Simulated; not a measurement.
## Pressure series in TaO2F

The reference is TaO$_{2}$F (space group P4_2/mmc, No. 131; a = 3.943 Å, c = 7.709 Å; a cell from a computed database, its experimental status unchecked).

Cell and atoms are relaxed at each pressure within this space group, so O and F stay ordered and the octahedra can't tilt. Real TaO$_{2}$F has O and F disordered over the anion sites, and tilting makes such frameworks much softer than the bulk modulus below.

Level of theory: PBEsol, no spin-orbit coupling.

```tsv
P (GPa)	V (Å³/atom)
-1.00	15.058
0.68	14.927
1.50	14.865
3.00	14.756
5.00	14.616
7.50	14.451
10.00	14.295
```

A third-order Birch–Murnaghan fit to these points gives V₀ = 14.98 Å³/atom, B₀ = 193 GPa and B₀′ = 4.4. At pressure 10 GPa the volume is 95.4 % of V₀.

Between the base and pressure 10 GPa the gap moves from 2.11 eV to 2.23 eV, a mean slope of 13 meV/GPa.

Spin-orbit coupling, missing from the scalar runs, can matter with Ta. Load acts through the strain it causes; cell and atoms are relaxed under it. Stability against distortions was not tested. Competing high-pressure phases were not computed.
